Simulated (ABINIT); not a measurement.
## A self-consistent single point of the (001) slab of Y (cut from a parent of space group no. 194; 4 atoms in the cell) with ABINIT

Method: PBE, PAW (JTH v2.0 PBE PAW) (plane waves; ABINIT).

This input was run:

```
# Y, JTH v2.0 PBE PAW
pp_dirpath "./"
pseudos "Y.GGA_PBE-JTH.xml"
acell 6.8739107633 6.8739107633 46.7489897341
rprim
         1.0000000000    0.0000000735    0.0000000000
        -0.5000000636    0.8660253671    0.0000000000
         0.0000000000    0.0000000000    1.0000000000
natom 4
ntypat 1
znucl 39
typat 1 1 1 1
xred
         0.0000000000    0.0000000000    0.6766170000
         0.0000000000    0.0000000000    0.4411260000
         0.3333333333    0.6666666667    0.3233830000
         0.6666666667    0.3333333333    0.5588740000
ecut 40 Ry
pawecutdg 80 Ry
ixc 11
occopt 7
tsmear 0.00734986
nband 29
kptopt 1
ngkpt 10 10 1
nshiftk 1
shiftk 0 0 0
nstep 80
tolvrs 1.0e-08
diemac 10
prtwf 0
prtden 0
prtvol 1
enunit 1
```

Log, with long lists cut:

```
 Symmetries : space group P3 m 1 (#156); Bravais hP (primitive hexag.)

 -outvars: echo values of preprocessed input variables --------
            acell      6.8739107633E+00  6.8739107633E+00  4.6748989734E+01 Bohr
           diemac      1.00000000E+01
             ecut      2.00000000E+01 Hartree
           enunit           1
              ixc          11
         kptrlatt       10    0    0      0   10    0      0    0    1
          kptrlen      6.87391076E+01
            natom           4
            nband          29
            ngfft          30      30     192
          ngfftdg          40      40     270
             nkpt          14
            nstep          80
             nsym           6
           ntypat           1
           occopt           7
        pawecutdg      4.00000000E+01 Hartree
            rprim      1.0000000000E+00  7.3500000000E-08  0.0000000000E+00
                      -5.0000006360E-01  8.6602536710E-01  0.0000000000E+00
                       0.0000000000E+00  0.0000000000E+00  1.0000000000E+00
          spgroup         156
           tolvrs      1.00000000E-08
           tsmear      7.34986000E-03 Hartree
            typat      1  1  1  1
           useylm           1
             xred      0.0000000000E+00  0.0000000000E+00  6.7661700000E-01
                       0.0000000000E+00  0.0000000000E+00  4.4112600000E-01
                       3.3333333333E-01  6.6666666667E-01  3.2338300000E-01
                       6.6666666667E-01  3.3333333333E-01  5.5887400000E-01
            znucl       39.00000

== DATASET  1 ==================================================================

 Exchange-correlation functional for the present dataset will be:
  GGA: Perdew-Burke-Ernzerhof functional - ixc=11
 Citation for XC functional:
  J.P.Perdew, K.Burke, M.Ernzerhof, PRL 77, 3865 (1996)

 Real(R)+Recip(G) space primitive vectors, cartesian coordinates (Bohr,Bohr^-1):
 R(1)=  6.8739108  0.0000005  0.0000000  G(1)=  0.1454776  0.0839915  0.0000000
 R(2)= -3.4369558  5.9529811  0.0000000  G(2)= -0.0000000  0.1679831  0.0000000
 R(3)=  0.0000000  0.0000000 46.7489897  G(3)=  0.0000000  0.0000000  0.0213908
 Unit cell volume ucvol=  1.9129809E+03 bohr^3
 Angles (23,13,12)=  9.00000000E+01  9.00000000E+01  1.20000000E+02 degrees

 Coarse grid specifications (used for wave-functions):

 getcut: wavevector=  0.0000  0.0000  0.0000  ngfft=  30  30 192
         ecut(hartree)=     20.000   => boxcut(ratio)=   2.04009

 Fine grid specifications (used for densities):

 getcut: wavevector=  0.0000  0.0000  0.0000  ngfft=  40  40 270
         ecut(hartree)=     40.000   => boxcut(ratio)=   2.02860

   2.65463703E+03                                ecore*ucvol(ha*bohr**3)

_setup2: Arith. and geom. avg. npw (full set) are    8173.130    8173.062

--- !BeginCycle
solver: {iscf: 17, nstep: 80, nline: 4, wfoptalg: 10, }
tolerances: {tolvrs: 1.00E-08, }
...

     iter   Etot(hartree)      deltaE(h)  residm     nres2
 ETOT  1  -154.69691797246    -1.547E+02 1.083E-01 4.700E+00
 ETOT  2  -154.93058197389    -2.337E-01 1.141E-02 1.547E+01
 ETOT  3  -154.87106012887     5.952E-02 1.562E-02 6.323E+00
 ETOT  4  -154.81910362212     5.196E-02 8.136E-03 3.098E+00
 ETOT  5  -154.82453865540    -5.435E-03 3.899E-03 3.481E+00
 ETOT  6  -154.80195863489     2.258E-02 3.565E-03 3.151E-01
   [... 32 lines left out ...]
 ETOT 39  -154.79790593119    -6.212E-08 2.762E-05 1.921E-07
 ETOT 40  -154.79790594548    -1.429E-08 7.266E-06 5.198E-08
 ETOT 41  -154.79790594975    -4.268E-09 2.079E-05 1.650E-08
 ETOT 42  -154.79790594585     3.903E-09 5.345E-06 1.772E-08
 ETOT 43  -154.79790594790    -2.051E-09 1.524E-05 4.357E-09

 At SCF step   43       nres2   =  4.36E-09 < tolvrs=  1.00E-08 =>converged.

 Cartesian components of stress tensor (hartree/bohr^3)
  sigma(1 1)=  3.44084428E-05  sigma(3 2)=  0.00000000E+00
  sigma(2 2)=  3.44084426E-05  sigma(3 1)=  0.00000000E+00
  sigma(3 3)=  2.95001168E-05  sigma(2 1)= -4.63836778E-14

 ----iterations are completed or convergence reached----

 reduced coordinates (array xred) for    4 atoms
       0.000000000000      0.000000000000      0.676617000000
       0.000000000000      0.000000000000      0.441126000000
       0.333333333333      0.666666666667      0.323383000000
       0.666666666667      0.333333333333      0.558874000000
 cartesian forces (eV/Angstrom) at end:
    1      0.00000000000000     0.00000000000000    -0.25882360949646
    2     -0.00000000000000    -0.00000000000000    -0.21402869361433
    3     -0.00000000000000    -0.00000000000000     0.22266873632875
    4     -0.00000000000000    -0.00000000000000     0.25018356678204
 frms,max,avg= 1.3692185E-01 2.5882361E-01   0.000E+00  0.000E+00 -8.363E-05 e/A
 length scales=  6.873910763300  6.873910763300 46.748989734100 bohr
              =  3.637516909820  3.637516909820 24.738499891894 angstroms
 Fermi (or HOMO) energy (eV) =   1.85212   Average Vxc (eV)=  -5.28354
 Eigenvalues (   eV  ) for nkpt=  14  k points:
 kpt#   1, nband= 29, wtk=  0.01000, kpt=  0.0000  0.0000  0.0000 (reduced coord)
 -41.33331  -41.30984  -40.79012  -40.75812  -21.40814  -21.38157  -21.09130  -21.09130
 -21.06848  -21.06848  -20.89810  -20.63642  -20.58726  -20.58726  -20.54850  -20.54850
  -2.55218   -1.94239   -1.09472   -0.28314    1.98947    2.03043    2.45450    2.79134
   3.41996    3.41996    3.46102    3.46156    3.46156
 prteigrs : prtvol=0 or 1, do not print more k-points.

--- !EnergyTerms
comment             : Components of total free energy in Hartree
kinetic             :  4.31278315265217E+01
hartree             :  3.60128108114422E+02
xc                  : -3.17701279488679E+01
Ewald energy        :  2.27422264793881E+02
psp_core            :  1.38769654390154E+00
local_psp           : -7.95354436390380E+02
spherical_terms     :  4.02675398804671E+01
internal            : -1.54791123480054E+02
'-kT*entropy'       : -6.79590164674888E-03
total_energy        : -1.54797919381701E+02
total_energy_eV     : -4.21226560502479E+03
...

-Cartesian components of stress tensor (GPa)         [Pressure= -9.6420E-01 GPa]
- sigma(1 1)=  1.01233117E+00  sigma(3 2)=  0.00000000E+00
- sigma(2 2)=  1.01233116E+00  sigma(3 1)=  0.00000000E+00
- sigma(3 3)=  8.67923254E-01  sigma(2 1)= -1.36465468E-09

 Calculation completed.
```

The run converged in 43 iterations.

The starting cell was generated: these elements placed on a structure prototype, without a prior relaxation; it need not be a known phase or ordering of this composition. The slab is cut from that crystal, and its faces are unrelaxed. Its lattice was rescaled in the plane by a random factor within 2.5 % of one. The two faces of this cut differ, and no dipole correction was used.

These are the values that this program gave, and no reference: the one-centre exchange-correlation terms come from a truncated expansion.

Cost on one core of a shared machine: roughly 9 min.
